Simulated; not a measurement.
Defect migration in zinc-blende AlSb: interstitial O, charge state -2. The step: several atoms move together, Al the farthest; the atom moves 0.84 Å along (0.07, -0.09, 0.07) of the unit cell; the moving atom starts with neighbours O at 1.87 Å and ends with O at 3.30; Sb at 2.68, 3 Sb at 2.70 Å. DFT values are from the program (plane-wave PAW, 420 eV unless said) in a cell of 64 host sites, spin-restricted, static, with no finite-size correction. The charge state is imposed; whether it is stable for some Fermi level was not computed. Sites that were not tried may lie lower. For the PBE band: the check of the saddle point's order was inconclusive, and it lies on a symmetry element of the cell, where a band can be held.

```
Level                                                                    Forward barrier (eV)  Cost of the band or of the saddle's single point
-----------------------------------------------------------------------  --------------------  ------------------------------------------------
CHGNet universal potential (has no charge state), its own band                           0.38                                                 -
PBE, one k-point at (0.250, 0.250, 0.250), band relaxed                                  0.24                       around 4 core-hours (rough)
PBE, a 2×2×2 k-point mesh shifted by half a step, same geometries                        0.27                           roughly 11 core-minutes
r2SCAN at 500 eV, one k-point at (0.250, 0.250, 0.250), same geometries                     ?                            roughly 5 core-minutes
```

Some entries are withheld; supply them.


- r2SCAN at 500 eV, one k-point at (0.250, 0.250, 0.250), same geometries, Forward barrier (eV): 0.35

The program is a quantum-chemistry and plane-wave code.
